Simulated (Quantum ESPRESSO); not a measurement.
Quantum ESPRESSO run on BP (P1, 2 atoms in the cell): self-consistent single point.

Method of the run: PBE, GBRV 1.5 ultrasoft (PBE) pseudopotentials (plane waves; Quantum ESPRESSO 7.5).

```xyz
2
Lattice="0.0000 2.2661 2.2661 2.2661 0.0000 2.2661 2.2661 2.2661 0.0000" Properties=species:S:1:pos:R:3 pbc="T T T"
B     -0.0206    -0.0020     0.0073
P      1.1536     1.1350     1.1258
```

Reference input (self-consistent single point, DFT, PBE, plane waves, GBRV 1.5 ultrasoft (PBE) pseudopotentials): ecutwfc = 40 Ry; ecutrho = 200 Ry; occupations = smearing; smearing = gauss; degauss = 0.0036749 Ry; potentials = {B: b_pbe_v1.4.uspp.F.UPF, P: p_pbe_v1.5.uspp.F.UPF}; K_POINTS = automatic 10 10 10 0 0 0; conv_thr = 1e-10 Ry; mixing_beta = 0.4. This run's input differs from it in these lines:

```diff
@@ -12,4 +12,4 @@
   ntyp = 2
-  ecutwfc = 40
-  ecutrho = 200
+  ecutwfc = 24
+  ecutrho = 120
   occupations = 'smearing'
```

The program printed (abridged):

```
     Self-consistent Calculation

     iteration #  1     ecut=    24.00 Ry     beta= 0.40

     total energy              =     -21.95371863 Ry
     estimated scf accuracy    <       0.15505398 Ry

     iteration #  2     ecut=    24.00 Ry     beta= 0.40

     total energy              =     -21.96460354 Ry
     estimated scf accuracy    <       0.01771853 Ry

     iteration #  3     ecut=    24.00 Ry     beta= 0.40

     total energy              =     -21.96480254 Ry
     estimated scf accuracy    <       0.00291731 Ry

   [... 5 blocks of this kind left out ...]

     iteration #  9     ecut=    24.00 Ry     beta= 0.40

     total energy              =     -21.96507614 Ry
     estimated scf accuracy    <          7.0E-10 Ry

     iteration # 10     ecut=    24.00 Ry     beta= 0.40
     End of self-consistent calculation

     Number of k-points >= 100: set verbosity='high' to print the bands.

     the Fermi energy is    10.3043 ev

!    total energy              =     -21.96507614 Ry
     estimated scf accuracy    <          1.8E-11 Ry
     smearing contrib. (-TS)   =      -0.00000000 Ry
     internal energy E=F+TS    =     -21.96507614 Ry

     convergence has been achieved in  10 iterations

     Forces acting on atoms (cartesian axes, Ry/au):

     atom    1 type  1   force =     0.03091926    0.00433936   -0.01125475
     atom    2 type  2   force =    -0.03091926   -0.00433936    0.01125475

     Total force =     0.046936     Total SCF correction =     0.000000

          total   stress  (Ry/bohr**3)                   (kbar)     P=       -8.55
  -0.00006648   0.00005364  -0.00002238           -9.78        7.89       -3.29
   0.00005364  -0.00005318  -0.00014633            7.89       -7.82      -21.53
  -0.00002238  -0.00014633  -0.00005473           -3.29      -21.53       -8.05

   JOB DONE.
```

The run converged in 10 iterations. Against the reference run the free energy goes up by 47.2 meV/atom, the pressure goes from 1.73 to -0.86 GPa, the largest force hardly changes (0.851 to 0.853 eV/Å) and the gap on the mesh hardly changes (0.900 to 0.898 eV).

The starting cell comes from a database of computed structures (which also holds hypothetical and non-ambient phases and stackings), without a prior relaxation at this level. Its atoms were displaced at random from the sites of space group no. 216.
